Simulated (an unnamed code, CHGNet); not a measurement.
For CaC2 (I4/mmm, No. 139; start mp-2482), the machine-learned potential CHGNet-r²SCAN (trained on r²SCAN data) gives:

- lattice constant a = 3.853 Å
- c axis length = 6.415 Å
- formation enthalpy = -0.143 eV/atom

Question: What does PBE in the unnamed code (PAW) give for the same quantities?

Answer: 
- lattice constant a: 3.890 Å (increases by 1.0 %)
- lattice parameter c: 6.392 Å (shrinks by 0.4 %)
- formation enthalpy: 0.013 eV/atom (moves by +0.156 eV/atom)

Changes are worked out from the printed values.

Unless a cell is named, each level is at its own relaxed cell (CHGNet-r²SCAN 15.87, PBE 16.12 Å³/atom).

Caveats: the relaxation could not lower the start's symmetry, so the cell can be a saddle point above a distorted one (CHGNet-r²SCAN, PBE). The unnamed code's density-functional and Hartree–Fock values are scalar-relativistic unless marked +SOC, with PAW data made under PBE.

A start named mp-… is a Materials Project structure, which can be a computed phase never made.

The unnamed code is a program for electronic structure.
